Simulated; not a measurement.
A calculation on NbAl3 (I4/mmm, No. 139; structure not from a measured cell) returned lattice constant a 3.852 Å, lattice parameter c 8.634 Å, cohesive energy 4.75 eV/atom.

Problem. Which level of theory produced these numbers?
A. PBE
B. PBE-D3(BJ)
C. r²SCAN+rVV10
D. LDA

Solution. A, PBE

The others give: LDA 3.793 Å, 8.509 Å, 5.56 eV/atom; r²SCAN+rVV10 3.828 Å, 8.563 Å, 4.98 eV/atom (against an Nb atom set up with 3 unpaired electrons, though the real atom's ground state has 5); PBE-D3(BJ) 3.806 Å, 8.520 Å, 5.20 eV/atom.

Unless a cell is named, each level is at its own relaxed cell (LDA 15.30, PBE 16.01, PBE-D3(BJ) 15.43, r²SCAN+rVV10 15.68 Å³/atom).

Caveats: the relaxation could not lower the start's symmetry, so the cell can be a saddle point above a distorted one (LDA, r²SCAN+rVV10, PBE-D3(BJ), PBE). The program's density-functional and Hartree–Fock values are scalar-relativistic unless marked +SOC, with PAW data made under PBE.
